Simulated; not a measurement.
# wurtzite ZnO: the defect In on the Zn site (In_Zn)

Method: PBE, PAW (plane waves to 420 eV). Cell: 96 sites, 3×2×2 repeats of a cell of 8 atoms; final energies on a 2×2×2 shifted mesh. Site at the start: the Zn site. Charged cells carry a point-charge image correction with potential alignment at far atoms. Dielectric constants: PBE linear response of the host. Host gap at this level: 0.74 eV. A cell of this size leaves errors of a few tenths of an eV. The semilocal functional narrows the gap, so deep levels can fall outside it. Spin–orbit coupling is left out. Each state is the lowest found from its start.

Formation energies E_f are given with the Fermi level at the valence-band maximum. Chemical conditions: O-rich (Δμ(Zn) = -2.85 eV, Δμ(In) = -3.89 eV, bounded by bixbyite In2O3; only phases computed here count, gases as isolated molecules at 0 K). Reference phases: In: tetragonal indium, Zn: hcp Zn.

Charges with a result: +1, 0, −1. Others weren't obtained, and one of them could lie lower, also by skipping a charge.

```csv
charge,moment (μB),largest move off a lattice site (Å),image correction with alignment (eV),"E_f, O-rich (eV)"
+1,not spin-polarised,0.09,0.28,0.32
0*,quenched,0.10,–,–
−1*,not spin-polarised,0.11,–,–
```

* At this level the carrier isn't localised at the defect: at charge 0 electrons occupy the conduction band; at charge −1 electrons occupy the conduction band. Such a state is shallow or no state of the defect, and this cell gives it no level.

Starting moments that weren't kept: charge 0 began with 1 μB and ended with 0.0.

Flagged in the runs: a doubtful potential alignment, a host whose relaxation on this sampling wasn't shown to rest, a strain field that reaches the edge of the cell.
